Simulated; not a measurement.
Ba2HfO4: pressure series

Base system: Ba2HfO4 (space group I4/mmm, No. 139; a = 4.173 Å, c = 13.431 Å; a cell from a computed database, its experimental status unchecked).

Cell and atoms are relaxed at each pressure.

Calculations: PBE-D3(BJ) (PAW; 420 eV plane waves; no SOC), earlier PAW set.

```csv
case,lattice parameter a,electron mass,band gap
base,4.173 Å,"0.73 mₑ along k, 0.48 mₑ across (at M)",3.47 eV
pressure −2 GPa,4.196 Å,"0.74 mₑ along k, 0.49 mₑ across (at M)",3.49 eV
pressure −1 GPa,4.184 Å,"0.74 mₑ along k, 0.48 mₑ across (at M)",3.48 eV
pressure 0.3 GPa,4.169 Å,"0.73 mₑ along k, 0.48 mₑ across (at M)",3.47 eV
pressure 0.7 GPa,4.165 Å,"0.73 mₑ along k, 0.48 mₑ across (at M)",3.47 eV
pressure 1.5 GPa,4.156 Å,"0.73 mₑ along k, 0.48 mₑ across (at M)",3.46 eV
pressure 3 GPa,4.140 Å,"0.71 mₑ along k, 0.47 mₑ across (at M)",3.45 eV
pressure 5 GPa,4.121 Å,"0.72 mₑ along k, 0.47 mₑ across (at M)",3.44 eV
pressure 7.5 GPa,4.098 Å,"0.72 mₑ along k, 0.46 mₑ across (at M)",3.42 eV
pressure 10 GPa,4.077 Å,"0.71 mₑ along k, 0.46 mₑ across (at M)",3.40 eV
```

With Hf present, leaving out spin-orbit coupling can change the band edges. Load acts through the strain it causes; cell and atoms are relaxed under it. Effective masses come from finite differences of ±0.01 Å⁻¹. Along k means along the line from Γ to the band edge. No phonon test of stability was made. No other phases were tried under pressure.
